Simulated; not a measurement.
Functionals compared on H on the 1x1 (001) surface of C54 TiSi2 (cut with top plane 2 Si + Ti), one in a 1x1 cell, started at the site 'hollow Si-Si-Ti', in the program (plane waves, PAW). The structure was relaxed with PBE; the other rows are single points on it, each with its references at the same level. Cutoff 420 eV (500 eV for r2SCAN).

Host crystal: C54 TiSi2, a metal or without a clear band gap (PBE).

Model: 13-atom slab, 6.4 Å thick at the start under the adsorbate (thin: gaps and levels are the slab's own), 8x8x1 mesh, Fermi-Dirac 0.1 eV, dipole correction, 6 atoms held, the rest relaxed; no symmetry held; no spin, no spin-orbit, no U, no dispersion correction. At the end it is bonded to Si + Ti. In PBE it is, or lies within 0.03 eV of, the lowest of the starts that converged. These notes are the PBE run's. Adsorption energies are against ½ H2(g). A negative adsorption energy means that the adsorbate is more stable on the surface than in its reference.

| functional | adsorption energy (eV) | work function of the top face (eV) | change of the work function (eV) | rough cost of the single point |
|---|---|---|---|---|
| PBE | -0.15 | 3.98 | 0.27 | – |
| RPBE | … | … | … | about 50 core-seconds (a rough figure) |
| r2SCAN | -0.17 | 3.96 | 0.27 | roughly 100 core-seconds |

### Question
Some entries are withheld; supply them.

### Answer

- RPBE, adsorption energy (eV): -0.04
- RPBE, work function of the top face (eV): 3.86
- RPBE, change of the work function (eV): 0.28

The program is an electronic-structure code.
